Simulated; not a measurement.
The reference is LaCuSeO (space group P4/nmm, No. 129; a = 4.016 Å, c = 8.637 Å). Axes: x, y, z lie along a, b, c of the conventional cell.

It is then changed as follows: uniaxial stress, 0.5 GPa compression along x; all other stress components relax to zero.

Levels (PAW): PBEsol (420 eV, no spin-orbit coupling); r2SCAN (500 eV, without spin-orbit coupling); HSE06 (420 eV, spin-orbit coupling left out).

One geometry, relaxed with PBEsol, under each level:

```json
[
 {"level": "PBEsol", "band gap": "1.41 eV", "lowest conduction level above the VBM at special points": "Γ 1.41 eV; Z 1.46 eV; X 2.05 eV; Y 2.06 eV", "pressure": "1.7 kbar"},
 {"level": "r2SCAN", "band gap": "1.80 eV", "lowest conduction level above the VBM at special points": "Γ 1.80 eV; Z 1.88 eV; X 2.48 eV; Y 2.50 eV", "pressure": "39.9 kbar"},
 {"level": "HSE06", "band gap": "2.63 eV", "lowest conduction level above the VBM at special points": "Γ 2.63 eV; Z 2.71 eV; X 3.32 eV", "pressure": "–"}
]
```

Single points use the geometry relaxed with PBEsol. Their cutoffs differ, which shifts pressures a little. Load acts through the strain it causes; cell and atoms are relaxed under it. Beyond what the load breaks, stability against distortions was not tested. No Hubbard U is applied. All final runs are without spin polarisation. k-point labels follow each cell's own Brillouin zone.
